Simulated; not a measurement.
# SiC: pressure series

Base system: SiC in the wurtzite structure (space group P6_3mc, No. 186; a = 3.0919 Å, c = 5.0742 Å).

Cell and atoms are relaxed at each pressure.

The values are results of PBE (PAW, without spin-orbit coupling), earlier PAW set, not measurements.

```json
[
 {"change": "base", "lattice parameter a": "3.092 Å", "band gap": "2.31 eV", "smallest direct gap": "3.95 eV"},
 {"change": "pressure −2 GPa", "lattice parameter a": "3.102 Å", "band gap": "2.32 eV", "smallest direct gap": "3.93 eV"},
 {"change": "pressure −1 GPa", "lattice parameter a": "3.097 Å", "band gap": "2.32 eV", "smallest direct gap": "3.94 eV"},
 {"change": "pressure 0.3 GPa", "lattice parameter a": "3.090 Å", "band gap": "2.31 eV", "smallest direct gap": "3.95 eV"},
 {"change": "pressure 0.7 GPa", "lattice parameter a": "3.089 Å", "band gap": "2.30 eV", "smallest direct gap": "3.95 eV"},
 {"change": "pressure 1.5 GPa", "lattice parameter a": "3.085 Å", "band gap": "2.30 eV", "smallest direct gap": "3.96 eV"},
 {"change": "pressure 3 GPa", "lattice parameter a": "3.078 Å", "band gap": "2.28 eV", "smallest direct gap": "3.97 eV"},
 {"change": "pressure 5 GPa", "lattice parameter a": "3.069 Å", "band gap": "2.27 eV", "smallest direct gap": "3.99 eV"},
 {"change": "pressure 7.5 GPa", "lattice parameter a": "…", "band gap": "…", "smallest direct gap": "…"},
 {"change": "pressure 10 GPa", "lattice parameter a": "3.048 Å", "band gap": "2.23 eV", "smallest direct gap": "4.03 eV"}
]
```

Complete the table.


- pressure 7.5 GPa, lattice parameter a: 3.059 Å
- pressure 7.5 GPa, band gap: 2.25 eV
- pressure 7.5 GPa, smallest direct gap: 4.01 eV

Load acts through the strain it causes; cell and atoms are relaxed under it. Stability against distortions was not tested. Competing high-pressure phases were not computed.
